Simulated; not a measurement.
Input and output of a self-consistent single point for the (100) slab of MgB2 (cut from a parent of space group no. 191; 6 atoms in the cell) (unnamed code).

Method: RPBE, default PAW files made with PBE (plane waves; the unnamed code).

```
MgB2
1.0
    3.06276     0.00000     0.00000
    0.00000     3.52087     0.00000
    0.00000     0.00000    20.42070
Mg B
2 4
Direct
  0.57417   0.00417   0.48207
  0.08161   0.01086   0.60942
  0.09951   0.47133   0.43511
  0.61001   0.51040   0.38946
  0.55842   0.49268   0.56416
  0.07629   0.51056   0.51978
```

Reference input (self-consistent single point, DFT, PBE, plane waves, default PAW files): basis.ecutwfc = 420 eV; kpoints.mp_grid.grid = 7 6 1; hamiltonian.xc = pbe; hamiltonian.pseudopotentials = {kind: paw} (the program's default PAW files); scf.occupations.method = cold; scf.occupations.width = 0.1 eV. This run's input differs from it in these lines:

Unnamed-code input:
```diff
@@ -18,3 +18,3 @@
 hamiltonian:
-  xc: pbe
+  xc: rpbe
   pseudopotentials: { kind: paw }
```

Output (repeated stretches shortened):

```
SCF iter   1: F=—  HF=-4477.863339 eV  |F-HF|=—  |Δ(HF+E_count)|=         —  Δρ=5.41e-3  dr2=2.32e-1  ethr=1.77e-3  ⟨swp⟩=8.2  Hψ=2815  notcnv=0
all-band conjugate gradients solve this SCF's bands
preconditioner: auto → LDOS
SCF iter   2: F=—  HF=-4477.849454 eV  |F-HF|=—  |Δ(HF+E_count)|=   1.39e-2  S|Δr|=    0.00e0  Δρ=1.77e-3  dr2=6.69e-3  ethr=7.26e-4  ⟨swp⟩=2.2  Hψ=775  notcnv=0  defer=27
   [... lines left out ...]
SCF iter   6: F=—  HF=-4477.851221 eV  |F-HF|=—  |Δ(HF+E_count)|=   8.87e-6  S|Δr|=    0.00e0  Δρ=5.05e-5  dr2=1.25e-5  ethr=3.77e-7  ⟨swp⟩=2.0  Hψ=609  notcnv=0  defer=27
SCF iter   7: F=—  HF=-4477.851299 eV  |F-HF|=—  |Δ(HF+E_count)|=   7.85e-5  S|Δr|=    0.00e0  Δρ=1.76e-5  dr2=2.11e-6  ethr=3.90e-8  ⟨swp⟩=2.0  Hψ=618  notcnv=0  defer=27
SCF iter   8: F=-4477.851300 eV  HF=-4477.851300 eV  |F-HF|=9.54e-8  |Δ(HF+E_count)|=   5.64e-7  S|Δr|=    0.00e0  Δρ=4.88e-6  dr2=7.29e-8  ethr=3.13e-10  ⟨swp⟩=12.7  Hψ=2701  notcnv=0
SCF 1 converged in 8 iterations: F = -4477.851300 eV  dr2 = 7.29e-8
Stability not checked (fill_not_monotonic)
Free energy (F): -4477.851300 eV
Internal energy: -4477.853929 eV  (E = F + TS)
E sigma→0 (E₀):  -4477.852176 eV
Entropy (-TS):   0.002629 eV (0.438 meV/atom)
Fermi energy:    -0.127962 eV
--- Forces (eV/Å), atoms counted from 1 ---
  atom   1  Mg     0.20434994    -0.25690797    -0.97034363
  atom   2  Mg    -0.18599012    -0.13197129     0.05180977
  atom   3  B     -0.07156354     0.97382101    -3.75047780
  atom   4  B     -0.30468582    -0.61598097     4.07969521
  atom   5  B      0.77565137     0.51031635    -0.41690805
  atom   6  B     -0.41775773    -0.47933052     1.00632169
--- Stress (GPa, compression-positive) ---
       -0.900802      -0.066757       0.829172
       -0.066757       0.804581       0.272050
        0.829172       0.272049      -2.847134
  P = ⅓ Tr σ = -0.9811 GPa (-9.811 kbar)
  The stress holds the Pulay correction. Without it, at fixed plane waves, as pw.x and ABINIT print it: P = -1.0213 GPa
```

The run converged in 8 iterations. Against the reference run the largest force goes from 4.300 to 4.137 eV/Å.

The starting cell comes from a database of computed structures (which also holds hypothetical and non-ambient phases and stackings), without a prior relaxation at this level. The slab is cut from that crystal, and its faces are unrelaxed. Its atoms were displaced at random. Spin polarisation is off, though cut faces can carry moments; the slab shows no gap. The two faces of this cut differ, and no dipole correction was used. Forces in this geometry exceed 1 eV/Å.
